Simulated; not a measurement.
**Step by step: formation energy of the neutral H_i in Y5Si3 (P6₃/mcm)**

Subject: the formation energy of the neutral H_i in Y5Si3 (P6₃/mcm). Reaction: 2 Y5Si3 (P6₃/mcm) + 1/2 H2 (gas) → cell A.

A: a supercell of 16 sites of Y5Si3 (P6₃/mcm) with H off the lattice sites (6 Y at 2.64 Å); the host is a cell whose start was taken from, or built on, an entry of a structure database, and that this text hasn't matched to a measured one; an odd number of electrons; spin state with PBE: no moments.

The program with PAW potentials; structures come from PBE relaxations, nuclei static, no net charge. The program runs with its PAW set soft_1. Other levels take these structures. The lattices are those relaxed with PBE, so at other levels the solids can be strained, which adds to the spread. A dispersion term (D3(BJ), or D4 for r2SCAN) was computed beside these levels and is taken off wherever the name lacks it. Space groups of crystals are read within 0.01 Å. The cell is small for its defects, so this is an ordered compound on the host's lattice rather than an isolated defect. The value holds for the reservoirs listed; other chemical potentials shift it. Cell A has symmetry P-31m within 0.02 Å and got no random move, so less symmetric positions, which may lie lower, weren't tried.

Total energies of the cells in eV, at zero smearing width. They compare only within one column; the weights balance every element.

```csv
cell,atoms,weight,PBE,LDA
A: Y5Si3:H_i,17,+1,-42330.27308,-41136.32598
Y5Si3 (P6₃/mcm),16,−1,-42313.47850,-41119.63403
H2 (gas),2,−1/2,-31.74397,-30.95334
```

PBE: (-42330.27308) − (-42313.47850) − 1/2 × (-31.74397) = -0.923 eV.

LDA: (-41136.32598) − (-41119.63403) − 1/2 × (-30.95334) = -1.215 eV.
